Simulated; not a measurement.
# NbAs with two functionals, Nb → Be

Take NbAs (space group I4_1md, No. 109; a = 3.474 Å, c = 11.749 Å) as the base.

(Cell as relaxed with PBE.)

Levels (PAW): PBE (420 eV, without spin-orbit coupling); r2SCAN (500 eV, no spin-orbit coupling).

Each level relaxes its own structure.

| base | PBE | r2SCAN |
|---|---|---|
| volume per atom | 17.72 Å³ | 17.59 Å³ |
| lattice parameter a | 3.474 Å | 3.458 Å |
| band gap | zero | zero |

Modification: full substitution Nb → Be; the structure is relaxed again.

| quantity | PBE | r2SCAN |
|---|---|---|
| c/a ratio | 3.171 | … |
| band gap | zero | … |
| lattice parameter a | 3.319 Å | … |

**Question.** Given the PBE results, estimate those of r2SCAN.

**Answer.** 
- c/a ratio, r2SCAN: 3.174
- band gap, r2SCAN: zero
- lattice parameter a, r2SCAN: 3.314 Å

PBE's c/a ratio lies 0.0036 below r2SCAN's; PBE's lattice parameter a lies 0.005 Å above r2SCAN's (0.2 %); the two agree on the band gap. Neither level is exact; r2SCAN is the comparison here, not a measurement.

Whether these cells are dynamically stable was not tested. As relaxed here, BeAs is a hypothetical phase, not in the database extracts checked. The final runs are not spin-polarised. NbAs is a Weyl semimetal, so its zero gap is a property of the material; the Weyl points themselves need spin-orbit coupling, which these runs leave out.
